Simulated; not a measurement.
Base system: AlN in the wurtzite structure (space group P6_3mc, No. 186; a = 3.114 Å, c = 4.984 Å).

Calculations: PBEsol (PAW; 420 eV plane waves; without spin-orbit coupling).

For the base:

The gap between the host's bands is 4.09 eV and the gap character is direct at Γ.

One thing is altered: hole doping at 2.0×10^22 cm⁻³ (0.837 per cell), with a uniform compensating background at fixed cell, with the atoms relaxed, and a 300 K Fermi–Dirac width. All runs are non-spin-polarised; a magnetic state of the holes, which is possible at such densities, was not tried.

### Question
How does this affect the Fermi level from band edge?

### Answer
The Fermi level relative to the doped band's edge (positive inside the band; to 0.05 eV) amounts to +0.60 eV.

### Question
How does this affect the gap between the host's bands?

### Answer
The gap between the host's bands goes up by 0.47 eV, from 4.09 eV to 4.56 eV.

### Question
What happens to the gap character?

### Answer
The gap character stays direct at Γ.

Carriers are added with a uniform compensating background; total energy and stress of such cells depend on the potential's zero and are not compared; many-body gap narrowing is missing at this level. Whether these cells are dynamically stable was not tested.
